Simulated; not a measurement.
Cd(GaSe2)2: transverse stress against strain

Cd(GaSe2)2 (I-4, 27.004 Å³/atom and stress up to 0.01 GPa in the relaxed cell, c along z) under a strain ε along c (axis z), the other axes held. PBE in a plane-wave DFT program (PAW, default set), 420 eV, 8×8×8 Γ-centred mesh, Fermi-Dirac smearing 0.05 eV; ions are relaxed, or left where forces stay under 0.02 eV/Å, within the symmetry of each cell. Against the start cell, which lies near the measured one, the relaxed cell differs by 6.8 % in volume and 2.3 % in c; the values below rest on it. Stress is positive for a compressed cell.

Here s stands for strain and y for stress xx.

| strain (%) | stress xx (GPa) |
|---|---|
| -3.00 | ? |
| -1.50 | 0.41 |
| -0.75 | 0.19 |
| 0.00 | -0.01 |
| 0.75 | -0.20 |
| 1.50 | -0.38 |

Fit y of the 5 rows that show it with a straight line. Means: s 0, y 0.002. About the means, the sum of products is -1.4775 and the sum of squares of s is 5.6250; the slope is their ratio. Least squares gives y = 0.002 - 0.2627·s. Residuals (row less fit): 0.014, -0.009, -0.012, -0.005, 0.012; standard error 0.014 (degrees of freedom: 3). The slope gives the elastic constant C13 = 26.3 ± 0.6 GPa (± standard error of the fit, which holds the terms cut off).

Problem. Estimate the missing y (s = -3.00); what did the run itself give?

Solution. y = 0.002 - 0.2627 × (-3.00) = 0.790 GPa. The calculation gives 0.87 GPa, 0.080 GPa above the prediction (6.4 % of the range of y in the table). The row lies outside the fitted rows, so this is an extrapolation. From the scatter of the fitted rows alone, a prediction at this place has a standard error of 0.023 GPa, so the miss is 3.5 times that.

A polynomial of degree 2 through the 8 other runs of the series gives 0.86 there, so most of the miss is curvature that the fit leaves out. The start is a measured cell from the literature; how it stands against other phases or cation orders wasn't checked. Rows are the converged runs of the series near zero and its far end; series whose fitted rows scatter by over a few per cent of the range, as at a crossing or softening among them, aren't shown in this form, nor equations of state whose B0' disagrees with the runs' pressures. Most that stay on the fit to the last digits aren't either.
